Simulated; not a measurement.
NaH (rock salt), cell Na32H32, fixed volume of 14.53 Å³/atom; nuclei sampled by path-integral MD with a finite ring of beads (0.8 ps or more). Method: PBE (plane waves, PAW). One k-point. By the program's own estimate these rings hold the quantum spread of harmonic modes up to 950 cm⁻¹ to 2.6 % at the worst; if the kinetic energy errs by twice that share (a guess), it is low by up to some 3.7 meV.

```
T (K)  beads  3k_BT/2 (meV)  quantum kinetic energy (meV/atom)  its block error (meV)
-----  -----  -------------  ---------------------------------  ---------------------
150       10           19.4                                  ?                   0.10
300        6           38.8                               55.1                   0.06
450        6           58.2                               70.5                   0.10
```

Q: Use an Einstein model of the phonons, K = (3/4)ħω coth(ħω/2k_BT), fixed at the 300 K row, to predict the withheld kinetic energy.

A: K = 55.1 meV at 300 K needs ħω = 61 meV. At 150 K this gives 46.3 meV; the path-integral run gave 43.5 meV, 2.8 meV below the model. The finite ring may account for part of this. The model also errs in this direction: it gives light H and heavy Na one frequency, and a spread of frequencies has a lower kinetic energy in the cold than a single one fitted at a higher temperature.
